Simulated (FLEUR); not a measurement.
A self-consistent single point of TePb2Se (P1, 4 atoms in the cell) with FLEUR.

Method of the run: PBEsol, all-electron FLAPW (FLEUR), scalar-relativistic valence.

```yaml
crystal:
  lattice:
    - [2.24710, 1.29736, 7.33500]
    - [-2.24710, 1.29736, 7.33500]
    - [0.00000, -2.59473, 7.33500]
  atoms:
    - { symbol: Te, position: [0.49703, 0.50014, 0.50321] }
    - { symbol: Pb, position: [0.75391, 0.73928, 0.74052] }
    - { symbol: Pb, position: [0.25232, 0.25663, 0.25605] }
    - { symbol: Se, position: [0.99674, 0.00395, 0.00021] }
```

Reference input (self-consistent single point, DFT, LDA (Perdew-Zunger), all-electron FLAPW (FLEUR), scalar-relativistic valence): Kmax = 3.8 1/bohr; GmaxXC = 15.2 1/bohr; xcFunctional = pz; jspins = 1; l_soc = F; mode = hist; fermiSmearingEnergy = 0.0001 Htr; mesh (inpgen div1-3) = 3 3 3; inpgen gamma flag = false; Gmax = 15.2 1/bohr; numbands = 0; maxIterBroyd = 40. This run's input differs from it in these lines:

```diff
@@ -16,3 +16,3 @@
 &comp jspins=1 /
-&exco xctyp='pz' /
+&exco xctyp='PBEs' /
 &kpt div1=3 div2=3 div3=3 /
@@ -29,3 +29,3 @@
       <coreElectrons ctail="T" frcor="F" kcrel="0" coretail_lmax="0"/>
-      <xcFunctional name="pz" relativisticCorrections="F"/>
+      <xcFunctional name="PBEs" relativisticCorrections="F"/>
       <magnetism jspins="1"/>
```

Log, with long lists cut:

```
 Iteration:     1   Distance:       5.46607874 me/bohr^3
 Iteration:     2   Distance:       4.98901651 me/bohr^3
 Iteration:     3   Distance:       2.38924437 me/bohr^3
 Iteration:     4   Distance:       1.28391061 me/bohr^3
 Iteration:     5   Distance:       0.80005718 me/bohr^3
   [... 9 lines left out ...]
 Iteration:    15   Distance:       0.00012085 me/bohr^3
 Iteration:    16   Distance:       0.00006516 me/bohr^3
 Iteration:    17   Distance:       0.00001863 me/bohr^3
 Iteration:    18   Distance:       0.00000424 me/bohr^3
 Reset of history
 Run finished successfully
 Stop message:
   Structural relaxation: new displacements generated

[file out, last iteration]
             iter=     19
[...]
          total density-effective poten   -8.9805546239E+04
          total charge density-energy d   -1.0289506743E+03
 Updated energy parameters for spin:           1
[...]
 fermi energy and band-weighting factors:

[...]
FERMIE:
          first approx. to ef    (T=0)  :   0.215783 htr   (energy of the highest occ. eigenvalue)
          number of occ. states  (T=0)  :        420
          first approx. to seigv (T=0)  : -33.442730 htr
          sum of weights of occ. states :  30.000000
          sum of semicore charge        :   0.000000 e
FERHIS:  Fermi-Energy by histogram:
          bandgap                     :   0.026610 htr
   [... lines left out ...]
          charge neutrality (T=0)     :   0.000000    (zero if the highest occ. eigenvalue is "entirely" occupied)
 Direct bandgap for spin            1 :    2.6610100595954977E-002  Htr
 ---->    free energy=                    -51068.7847567559 htr
   [... lines left out ...]
 TOTAL FORCE FOR ATOM TYPE=  2  X=  0.062   Y=  0.030   Z=-10.622
                       FX_TOT=-0.001277 FY_TOT=-0.000529 FZ_TOT= 0.006321
 TOTAL FORCE FOR ATOM TYPE=  3  X= -0.018   Y= -0.008   Z= 10.604
                       FX_TOT= 0.000865 FY_TOT= 0.000400 FZ_TOT=-0.006480
 TOTAL FORCE FOR ATOM TYPE=  4  X= -0.031   Y=  0.001   Z=  0.013
                       FX_TOT= 0.000631 FY_TOT=-0.000463 FZ_TOT=-0.000182
```

The run converged in 18 iterations. FLEUR gives forces in its relaxation mode, with a further iteration, so its stop message speaks of a relaxation. 

The starting cell comes from a database of computed structures (which also holds hypothetical and non-ambient phases and stackings), without a prior relaxation at this level. Its atoms were displaced at random from the sites of space group no. 166. Spin-orbit coupling is off. Values depend on the basis (sphere radii, cutoffs, local orbitals), which need not be converged.

These are the values that this program gave, and no reference: the default basis lacks the next d shell.

Cost on one core of a shared machine: roughly 6 min.
